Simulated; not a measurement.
Defect migration in zinc-blende ZnS: interstitial H, charge state +1. The step: several atoms move together, H the farthest; the atom moves 1.65 Å along (-0.28, -0.08, 0.08) of the unit cell; the moving atom starts with neighbours S at 1.35 Å and ends with S at 1.35; Zn at 2.15 Å. DFT values are from the program (plane-wave PAW, 420 eV unless said) in a cell of 64 host sites, spin-restricted, static, with no finite-size correction. The charge state is imposed; whether it is stable for some Fermi level was not computed. Sites that were not tried may lie lower. The start lies 0.15 eV above the lowest site run (PBE). For the PBE band: the saddle point's order was not checked, and it lies on a symmetry element of the cell, where a band can be held.

| Level | Forward barrier (eV) | Cost of the band or of the saddle's single point |
|---|---|---|
| PBE, the Γ point alone, band relaxed | 0.05 | about 13 core-minutes (a rough figure) |
| PBE, a 2×2×2 k-point mesh shifted by half a step, same geometries | 0.03 | roughly 4 core-minutes |
| r2SCAN at 500 eV, the Γ point alone, same geometries | ? | about 120 core-seconds (a rough figure) |

**Question.** What belongs in the gaps?

**Answer.** 
- r2SCAN at 500 eV, the Γ point alone, same geometries, Forward barrier (eV): 0.05

The program is a first-principles code.
